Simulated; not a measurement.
A periodic cell of Os (hcp) whose third vector is tilted, so that it holds one planar fault; atoms relaxed along the normal.

```yaml
crystal:
  lattice:
    - [2.75426, 0.00000, 0.00000]
    - [1.37713, 4.95880, 0.00000]
    - [3.90186, 1.88619, 14.63829]
  atoms:
    - { symbol: Os, position: [0.24516, 0.05019, 0.86806] }
    - { symbol: Os, position: [0.44603, 0.31224, 0.98672] }
    - { symbol: Os, position: [0.59940, 0.76357, 0.01328] }
    - { symbol: Os, position: [0.80027, 0.02563, 0.13194] }
    - { symbol: Os, position: [0.04191, 0.47849, 0.15448] }
    - { symbol: Os, position: [0.24194, 0.74028, 0.27383] }
    - { symbol: Os, position: [0.48165, 0.19255, 0.29794] }
    - { symbol: Os, position: [0.68225, 0.45452, 0.41681] }
    - { symbol: Os, position: [0.92256, 0.90697, 0.44044] }
    - { symbol: Os, position: [0.12287, 0.16884, 0.55956] }
    - { symbol: Os, position: [0.36317, 0.62130, 0.58319] }
    - { symbol: Os, position: [0.56378, 0.88326, 0.70206] }
    - { symbol: Os, position: [0.80349, 0.33553, 0.72617] }
    - { symbol: Os, position: [0.00352, 0.59732, 0.84552] }
```

k-points: Γ-centred 15×8×3 mesh; occupations: Fermi-Dirac, 0.10 eV; spin polarisation not allowed. No spin-orbit coupling.

Question: By how much is the crystal slipped, and what fault energy does the program with PBE give against the unslipped cell?

Answer: On the pyramidal I {10-11} plane the upper crystal moved by 11/12 of 1/3<11-20>, a shift of (2.52, 0.00) Å; the fault energy is 350 mJ/m² at the held height of the stack.
